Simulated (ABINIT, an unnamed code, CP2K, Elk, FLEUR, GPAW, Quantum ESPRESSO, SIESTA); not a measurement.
Code comparison for TlBr (Pm-3m, 2 atoms in the cell)

Self-consistent single point, at a second geometry (lattice scaled by 0.98). First geometry:

```
CELL_PARAMETERS angstrom
      3.99000     0.00000     0.00000
      0.00000     3.99000     0.00000
      0.00000     0.00000     3.99000
ATOMIC_POSITIONS crystal
  Tl 0.00000 0.00000 0.00000
  Br 0.50000 0.50000 0.50000
```

Shared settings, as the unnamed code writes them: kpoints.mp_grid.grid = 8 8 8; scf.occupations.method = fermi_dirac; scf.occupations.width = 0.02 eV. Potentials and cutoffs stand in the table.

| code | model | ΔF from the first geometry (meV/atom) | pressure (GPa) | gap on the mesh (eV) | cutoff |
|---|---|---|---|---|---|
| Quantum ESPRESSO | PBE, PSlibrary PAW (PBE) pseudopotentials | 21.8 | 2.16 | 1.712 | 55 Ry |
| CP2K | PBE, GPW, DZVP-MOLOPT-PBE-GTH basis, GTH-PBE potentials (POTENTIAL_UZH) | 24.9 | 3.10 | 1.654 | grid 500 Ry |
| ABINIT | PBE, norm-conserving pseudopotentials (PseudoDojo nc-sr-05 PBE standard) | 20.9 | 2.70 | 1.714 | 30 Ha |
| SIESTA | GGA PBE, numerical atomic orbitals DZP, PseudoDojo PBE standard norm-conserving potentials (rewritten from UPF to PSML) | 15.3 | 2.31 | 1.779 | grid 350 Ry |
| Elk | PBE, all-electron FP-LAPW, Elk's shipped species files, APW+lo basis with extra local orbitals | 22.8 | – | 1.694 | rgkmax 7.5 |
| unnamed code | PBE, default PAW files | 21.7 | 2.76 | 1.705 | default |
| FLEUR | PBE, all-electron FLAPW (FLEUR), scalar-relativistic valence | 22.6 | – | 1.770 | Kmax 3.8 1/bohr |
| GPAW | PBE, GPAW PAW datasets PBE (gpaw-data 1.0.1) | 20.9 | 2.70 | 1.658 | 600 eV |

For Quantum ESPRESSO (by 0.6 GPa) the energy change implies a higher mean pressure, against the two pressures, than for the other programs: a sign of finite-basis (Pulay) stress.

A dash marks a value that a program does not give, or that is left out as unsure.

Gaps are read on the mesh.

On the unnamed code's run: spin-orbit coupling is off.

The spread over the programs that give each value: ΔF from the first geometry within 9.6 meV/atom; pressure within 0.94 GPa; gap on the mesh within 0.125 eV.

CP2K and SIESTA use small atom-centred bases, whose incompleteness enters pressures, forces and empty levels differently from a plane-wave cutoff. Elk and FLEUR treat all electrons, but the usual bases taken here (sphere radii, linearisation, local orbitals, empty states) were not tested for convergence, so the values are no reference for the others. The unnamed code's pressure is given at a fixed set of plane waves, as the other plane-wave codes print theirs.

The starting cell has typed, rounded lattice constants, without a prior relaxation at this level. For this run, on top of that: lattice scaled by 0.98.

Keys are those of the unnamed code.
